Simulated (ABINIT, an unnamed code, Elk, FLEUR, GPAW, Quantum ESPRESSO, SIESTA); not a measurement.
# Code comparison for FePt (P4/mmm, 2 atoms in the cell)

Self-consistent single point.

```yaml
crystal:
  lattice:
    - [2.68708, 0.00000, 0.00000]
    - [0.00000, 2.68708, 0.00000]
    - [0.00000, 0.00000, 3.68130]
  atoms:
    - { symbol: Fe, position: [0.00000, 0.00000, 0.00000], spin: 4.0 }
    - { symbol: Pt, position: [0.50000, 0.50000, 0.50000], spin: 1.0 }
```
(The spins are starting values, not results.)

All programs got the same cell, k-point mesh and kind of occupations, and the same starting moments (in the unnamed code's words: kpoints.mp_grid.grid = 12 12 9; magnetization.spin_polarized = true; scf.occupations.method = gaussian; scf.occupations.width = 0.0073 Ry); potentials, basis and cutoffs are each program's usual ones.

| code | model | pressure (GPa) | size of the net moment (μB/atom) | k-points | cutoff |
|---|---|---|---|---|---|
| GPAW | PBE, GPAW PAW datasets PBE (gpaw-data 1.0.1) | -4.54 | 0.00 | 140 | 800 eV |
| Quantum ESPRESSO | PBE, GBRV 1.5 ultrasoft (PBE) pseudopotentials | 12.49 | 1.63 | 140 | 50 Ry |
| ABINIT | PBE, PAW (JTH v2.0 PBE PAW) | 12.54 | 1.62 | 140 | 30 Ha |
| SIESTA | GGA PBE, numerical atomic orbitals DZP, PseudoDojo PBE standard norm-conserving potentials (rewritten from UPF to PSML) | 10.49 | 1.66 | 660 | grid 300 Ry |
| FLEUR | PBE, all-electron FLAPW (FLEUR), scalar-relativistic valence | – | 1.61 | 140 | Kmax 4.3 1/bohr |
| Elk | PBE, all-electron FP-LAPW, Elk's shipped species files, APW+lo basis with extra local orbitals | – | 1.60 | 140 | rgkmax 8 |
| unnamed code | PBE, default PAW files | 12.45 | 1.61 | 140 | 30.9 Ry |

A dash marks a value that a program does not give, or that is left out as unsure.

The spread over the programs that give each value: pressure within 17.08 GPa; size of the net moment within 1.66 μB/atom.

The starting cell comes from a database of computed structures (which also holds hypothetical and non-ambient phases and stackings), without a prior relaxation at this level. Its lattice was rescaled by a random factor within 2.5 % of one. On the unnamed code's run: Spin-orbit coupling is off. The magnetic order is the one reached from the typed start; others were not searched systematically. In the base run, with a pressure of about 13 GPa the cell is away from its equilibrium volume at this level.

Task: Why do the programs differ, and what cannot be compared?

Result: GPAW lost the moment: it ended with a net moment of 0.00 μB/atom, while the other programs ended ferromagnetic with 1.60 to 1.66 μB/atom. It is in another magnetic state, so its pressure cannot be compared with theirs, and both spreads are dominated by this one run. The smaller differences among the other programs can come from the potentials, where these differ, and from what each basis and cutoff leave unconverged. The valence holds different numbers of electrons (GPAW 24, Quantum ESPRESSO 32, ABINIT 26, SIESTA 34, FLEUR 32, the unnamed code 34). The zero of total energies and Fermi levels follows the potentials and each program's conventions, so they are not compared here. SIESTA uses small atom-centred bases, whose incompleteness enters pressures, forces and empty levels differently from a plane-wave cutoff. FLEUR and Elk treat all electrons, but the usual bases taken here (sphere radii, linearisation, local orbitals, empty states) were not tested for convergence, so the values are no reference for the others. The unnamed code's pressure is given at a fixed set of plane waves, as the other plane-wave codes print theirs; with its correction for the finite basis it is 12.55 GPa. The unnamed code's smearing width was typed in Ry to four decimals, so it matches the others to a few per cent. Site moments depend on each program's spheres or projections; the total moment of the cell does not. The programs reduce the same mesh by symmetry to different extents, which changes the work and not the result. In the pressure, GPAW (by 17.02) and SIESTA (by 1.98) lie more than 1 GPa from the median of the plane-wave programs; GPAW's offset goes with its different magnetic state and is no measure of its potentials or basis.

Keys are those of the unnamed code.
